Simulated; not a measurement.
Take ZrSe2 in the CdI2 type structure (space group P-3m1, No. 164; a = 3.660 Å, c = 5.841 Å; layered, stacked along the Cartesian z axis; relaxed with 0.1 eV smearing) as the base. Axes: x lies along a and z along c of the hexagonal cell.

Method: Kohn–Sham DFT with the PBEsol-D3(BJ) functional, run with PAW and 420 eV plane waves, no spin-orbit coupling.

Strains are applied to the cell and any free atomic positions relax.

One change was made to it. Results:

The pressure (mean of the normal stresses, compression positive) goes from zero to 0.9 GPa; the shortest interatomic distance shrinks by 0.0059 Å, from 2.655 Å to 2.650 Å; the energy goes up by 2.6 meV/atom.

Q: Which of these changes matches the shifts?
A) uniaxial strain ε_zz = −1.00 %
B) uniaxial strain ε_zz = −0.50 %
C) uniaxial strain ε_zz = −2.00 %

A: C, uniaxial strain ε_zz = −2.00 %. For comparison, the energy relative to the base in the other runs: uniaxial strain ε_zz = −0.50 % gives +0.1 meV/atom; uniaxial strain ε_zz = −1.00 % gives +0.6 meV/atom.

Whether these cells are dynamically stable was not tested. All final runs are without spin polarisation.
